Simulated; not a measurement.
zinc blende GaN, (001) cell, strained to ZnO (GaN held in this type, which need not be the stable form; held in plane at the lattice of ZnO): strain +1.53 and +1.53 % in plane, -1.61 % along the normal after relaxing.

```xyz
4
Lattice="3.2656 0.0000 0.0000 0.0000 3.2656 0.0000 0.0000 0.0000 4.4752" Properties=species:S:1:pos:R:3 pbc="T T T"
Ga     0.0000     0.0000     0.0000
N      1.6328     0.0000     1.1188
Ga     1.6328     1.6328     2.2376
N      0.0000     1.6328     3.3564
```

Values marked by level come from PBE (plane waves to 420 eV, PAW); HSE06 (plane waves to 420 eV, PAW). Geometries and values that name no level are of the first. No spin–orbit coupling; PBE gaps are too small against experiment. Its k-point mesh 10×10×7, Fermi–Dirac width 0.01 eV. HSE06 ran on meshes of its own (6×6×5); its edges and gaps are taken over the mesh and over extra points off it, mostly where PBE has its edges.

All levels ran on one geometry.

| level | mesh | gap (eV) | valence edge over the mean potential (eV) | conduction edge (eV) |
|---|---|---|---|---|
| PBE | 10×10×7 | 1.36 | 4.06 | 5.42 |
| HSE06 | 6×6×5 | [?] | [?] | [?] |

**Question.** What belongs in the gaps?

**Answer.** 
- HSE06, gap (eV): 2.55
- HSE06, valence edge over the mean potential (eV): 3.25
- HSE06, conduction edge (eV): 5.80
